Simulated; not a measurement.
Response to strain in TiC

Consider TiC in the rock salt structure (space group Fm-3m, No. 225; relaxed with 0.1 eV smearing).

```yaml
crystal:
  lattice:
    - [0.00000, 2.16636, 2.16636]
    - [2.16636, 0.00000, 2.16636]
    - [2.16636, 2.16636, 0.00000]
  atoms:
    - { symbol: C, position: [0.00000, 0.00000, 0.00000] }
    - { symbol: Ti, position: [0.50000, 0.50000, 0.50000] }
```

Cartesian axes are those of the cell as printed.

Strains are applied to the cell and any free atomic positions relax; under biaxial strain the out-of-plane vector relaxes too; under stress the whole cell relaxes.

Method: PBE, without spin-orbit coupling, earlier PAW set.

Notes on the quantities. pressure: mean of the normal stresses, compression positive.

| case | volume per atom | pressure |
|---|---|---|
| base | 10.17 Å³ | 0.0 GPa |
| biaxial strain −0.84 %, plane normal [001], relaxed out of plane | 10.04 Å³ | 3.4 GPa |
| biaxial strain +0.84 %, plane normal [001], relaxed out of plane | … | … |
| isotropic strain −2.38 % | 9.46 Å³ | 20.9 GPa |
| isotropic strain +5.97 % | 12.10 Å³ | -30.5 GPa |
| uniaxial strain ε_yy = −3.76 % | 9.78 Å³ | 11.1 GPa |
| uniaxial strain ε_zz = −2.15 % | 9.95 Å³ | 5.9 GPa |
| uniaxial strain ε_zz = +4.70 % | 10.64 Å³ | -9.6 GPa |
| tensor shear ε_xz = −1.91 % | 10.16 Å³ | 0.1 GPa |
| uniaxial stress, 2 GPa compression along x | 10.14 Å³ | – |

Q: What belongs in the blanks?

A: 
- biaxial strain +0.84 %, plane normal [001], relaxed out of plane, volume per atom: 10.30 Å³
- biaxial strain +0.84 %, plane normal [001], relaxed out of plane, pressure: -3.1 GPa

Beyond what the load breaks, stability against distortions was not tested. All final runs are without spin polarisation.
